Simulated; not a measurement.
Consider PbSe in the rock salt structure (space group Fm-3m, No. 225; a = 6.102 Å). Axes: x, y, z lie along the cube axes.

Level of theory: PBEsol (plane waves to 420 eV, PAW, no spin-orbit coupling).

Strains are applied to the cell and any free atomic positions relax; under biaxial strain the out-of-plane vector relaxes too.

One change was made to it. Results:

```tsv
quantity	base	after
energy relative to the base (free energy F)	0 meV/atom	+16 meV/atom
band gap	0.17 eV	zero
shortest interatomic distance	3.051 Å	3.021 Å
pressure (mean of the normal stresses, compression positive)	0.0 GPa	1.7 GPa
```

Which of these changes matches the shifts?
A. tensor shear ε_yz = +3.96 %
B. isotropic strain +1.63 %
C. biaxial strain −2.28 %, plane normal [001], relaxed out of plane
D. biaxial strain −3.38 %, plane normal [111], relaxed out of plane

D, biaxial strain −3.38 %, plane normal [111], relaxed out of plane. For comparison, the pressure in the other runs: isotropic strain +1.63 % gives -23.3 kbar; biaxial strain −2.28 %, plane normal [001], relaxed out of plane gives 2.6 GPa; tensor shear ε_yz = +3.96 % gives 0.0 GPa.

The mesh was chosen for an insulator and is coarse for the gapless case. Spin-orbit coupling, missing from the scalar runs, can matter with Pb. No phonon test of stability was made. The final runs are not spin-polarised. Gaps under 0.05 eV, about the width of the smearing, are given as zero. A zero or small gap of PbSe can be the functional's error rather than a property of the material.

The program is a quantum-chemistry and plane-wave code.
